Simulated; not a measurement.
Consider Ba in the bcc (W type) structure (space group Im-3m, No. 229; a = 5.024 Å; relaxed with 0.1 eV smearing).

Calculations: PBE (PAW; 420 eV plane waves; without spin-orbit coupling).

Base values:

```
Property    Value
--------  -------
Pressure  0.0 GPa
Band gap     zero
```

Modification: every lattice vector is stretched by 0.50 %; the atoms relax in the strained cell.

Question: What happens to the energy relative to the base, pressure and band gap?

Answer: The energy (electronic free energy, with the smearing's entropy term) rises by 0.4 meV/atom; the pressure falls from 0.0 GPa to -0.13 GPa (negative: the stretched cell is under tension); the band gap stays zero.

No phonon test of stability was made.
